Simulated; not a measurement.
**rock-salt TiC (1 1 0) on tetragonal HfO2 (1 0 0), half a monolayer of Al at both interfaces (film strained to the substrate, started from cuts of the bulks and a machine-learned relaxation)**

A periodic stack without vacuum, rock-salt TiC (1 1 0) on tetragonal HfO2 (1 0 0), half a monolayer of Al at both interfaces (film strained to the substrate, started from cuts of the bulks and a machine-learned relaxation): substrate slab Hf16O32, film C18Ti18Al6, surface cells [[0, -1], [2, 0]] and [[1, -1], [1, 2]], film strained by -3.9 and -0.8 %, outermost planes HfO/HfO and CTi/CTi as cut, which need not be the usual terminations and can put a slab off its formula.

The start was prepared with a machine-learned potential, and the result is one local minimum, with the in-plane cell held and forces under 0.04 eV/Å; the HfO2 slab has distorted away from the tetragonal form, which names only the start. The gaps below are measured from the outermost Al atoms of the film to the outermost O atoms of the oxide, not from the CTi planes.

The numbers are results of PBE (plane waves to 420 eV, PAW), not measurements. Scalar-relativistic, without spin–orbit coupling; the runs are not spin-polarised; PBE gaps are too small against experiment. Its k-point mesh 5×4×1, Fermi–Dirac width 0.05 eV.

```
Quantity                                                                                    Value
--------------------------------------------------------------------------------  ---------------
interface area                                                                            38.0 Å²
period                                                                                    27.89 Å
gaps between the outermost planes at the two interfaces                           1.32 and 1.26 Å
Al–Hf contacts across the interfaces within 1.22 times the sum of covalent radii   9, mean 3.13 Å
Al–O contacts across the interfaces within 1.22 times the sum of covalent radii    5, mean 1.91 Å
Hf–Ti contacts across the interfaces within 1.22 times the sum of covalent radii   2, mean 3.92 Å
```

```yaml
crystal:
  lattice:
    - [5.25406, -0.00450, -0.33269]
    - [-0.00701, 7.20558, -0.21588]
    - [-2.33281, 0.00619, 28.10534]
  atoms:
    - { symbol: Hf, position: [0.34174, 0.25269, 0.03228] }
    - { symbol: Hf, position: [0.34304, 0.71525, 0.04014] }
    - { symbol: Hf, position: [0.89776, 0.96386, 0.09450] }
    - { symbol: Hf, position: [0.86880, 0.44702, 0.09449] }
    - { symbol: O, position: [0.54107, 0.98194, 0.03432] }
    - { symbol: O, position: [0.57666, 0.47236, 0.03449] }
    - { symbol: O, position: [0.99797, 0.86911, 0.02874] }
    - { symbol: O, position: [0.10723, 0.48577, 0.04357] }
    - { symbol: O, position: [0.65340, 0.21117, 0.09955] }
    - { symbol: O, position: [0.70703, 0.71556, 0.10426] }
    - { symbol: O, position: [0.14938, 0.19348, 0.08904] }
    - { symbol: O, position: [0.23301, 0.79817, 0.10764] }
    - { symbol: Hf, position: [0.40386, 0.21741, 0.15821] }
    - { symbol: Hf, position: [0.46962, 0.70076, 0.16543] }
    - { symbol: Hf, position: [0.95713, 0.96674, 0.22808] }
    - { symbol: Hf, position: [0.01609, 0.47597, 0.22272] }
    - { symbol: O, position: [0.59809, 0.98151, 0.17813] }
    - { symbol: O, position: [0.67681, 0.45059, 0.16516] }
    - { symbol: O, position: [0.07251, 0.05657, 0.16645] }
    - { symbol: O, position: [0.16503, 0.47778, 0.15395] }
    - { symbol: O, position: [0.86463, 0.24388, 0.24679] }
    - { symbol: O, position: [0.76394, 0.70727, 0.22910] }
    - { symbol: O, position: [0.35636, 0.30699, 0.22913] }
    - { symbol: O, position: [0.25366, 0.74031, 0.22055] }
    - { symbol: Hf, position: [0.56738, 0.22376, 0.29311] }
    - { symbol: Hf, position: [0.50129, 0.73761, 0.28975] }
    - { symbol: Hf, position: [0.11353, 0.99562, 0.35208] }
    - { symbol: Hf, position: [0.05196, 0.48259, 0.35623] }
    - { symbol: O, position: [0.76360, 0.96421, 0.29339] }
    - { symbol: O, position: [0.68897, 0.50212, 0.31038] }
    - { symbol: O, position: [0.25994, 0.00089, 0.28530] }
    - { symbol: O, position: [0.17257, 0.56496, 0.29365] }
    - { symbol: O, position: [0.86152, 0.22108, 0.35807] }
    - { symbol: O, position: [0.95583, 0.76328, 0.37556] }
    - { symbol: O, position: [0.35592, 0.26229, 0.35067] }
    - { symbol: O, position: [0.44701, 0.81955, 0.35923] }
    - { symbol: Hf, position: [0.60261, 0.25923, 0.42035] }
    - { symbol: Hf, position: [0.65985, 0.73399, 0.42449] }
    - { symbol: Hf, position: [0.13006, 0.97816, 0.47785] }
    - { symbol: Hf, position: [0.20853, 0.50549, 0.48070] }
    - { symbol: O, position: [0.76684, 0.01459, 0.43945] }
    - { symbol: O, position: [0.85921, 0.47937, 0.42032] }
    - { symbol: O, position: [0.27420, 0.08348, 0.42231] }
    - { symbol: O, position: [0.35388, 0.52224, 0.41497] }
    - { symbol: O, position: [0.03479, 0.27603, 0.50051] }
    - { symbol: O, position: [0.96228, 0.73001, 0.48299] }
    - { symbol: O, position: [0.55879, 0.36001, 0.49082] }
    - { symbol: O, position: [0.45425, 0.77029, 0.48872] }
    - { symbol: C, position: [0.10252, 0.24168, 0.60612] }
    - { symbol: C, position: [0.77840, 0.55923, 0.59500] }
    - { symbol: C, position: [0.45766, 0.89551, 0.60950] }
    - { symbol: C, position: [0.65860, 0.24105, 0.66262] }
    - { symbol: C, position: [0.32295, 0.57299, 0.66204] }
    - { symbol: C, position: [0.99431, 0.90177, 0.66293] }
    - { symbol: C, position: [0.53694, 0.91087, 0.71948] }
    - { symbol: C, position: [0.20230, 0.24618, 0.71938] }
    - { symbol: C, position: [0.86936, 0.57810, 0.71938] }
    - { symbol: C, position: [0.07976, 0.91818, 0.77556] }
    - { symbol: C, position: [0.74669, 0.25037, 0.77509] }
    - { symbol: C, position: [0.41198, 0.58556, 0.77517] }
    - { symbol: C, position: [0.95626, 0.59256, 0.83194] }
    - { symbol: C, position: [0.62396, 0.92475, 0.83296] }
    - { symbol: C, position: [0.29181, 0.25621, 0.83222] }
    - { symbol: C, position: [0.50078, 0.59033, 0.88622] }
    - { symbol: C, position: [0.16758, 0.93309, 0.89152] }
    - { symbol: C, position: [0.83288, 0.27097, 0.88686] }
    - { symbol: Ti, position: [0.32745, 0.07085, 0.66557] }
    - { symbol: Ti, position: [0.99456, 0.40500, 0.66470] }
    - { symbol: Ti, position: [0.66047, 0.74046, 0.66580] }
    - { symbol: Ti, position: [0.44893, 0.40622, 0.61142] }
    - { symbol: Ti, position: [0.11776, 0.73012, 0.60977] }
    - { symbol: Ti, position: [0.79027, 0.06547, 0.61446] }
    - { symbol: Ti, position: [0.74405, 0.75047, 0.77450] }
    - { symbol: Ti, position: [0.41390, 0.08523, 0.77442] }
    - { symbol: Ti, position: [0.07881, 0.41789, 0.77419] }
    - { symbol: Ti, position: [0.87150, 0.07865, 0.72108] }
    - { symbol: Ti, position: [0.53717, 0.41247, 0.72039] }
    - { symbol: Ti, position: [0.20257, 0.74396, 0.72028] }
    - { symbol: Ti, position: [0.16174, 0.43030, 0.88100] }
    - { symbol: Ti, position: [0.82438, 0.76152, 0.88304] }
    - { symbol: Ti, position: [0.50275, 0.09887, 0.88367] }
    - { symbol: Ti, position: [0.28793, 0.75821, 0.82977] }
    - { symbol: Ti, position: [0.95720, 0.09014, 0.83022] }
    - { symbol: Ti, position: [0.62314, 0.42411, 0.83144] }
    - { symbol: Al, position: [0.82443, 0.34038, 0.54781] }
    - { symbol: Al, position: [0.54939, 0.73526, 0.55665] }
    - { symbol: Al, position: [0.28658, 0.08022, 0.56750] }
    - { symbol: Al, position: [0.04302, 0.13029, 0.93629] }
    - { symbol: Al, position: [0.36118, 0.74416, 0.93413] }
    - { symbol: Al, position: [0.73422, 0.93406, 0.98344] }
```
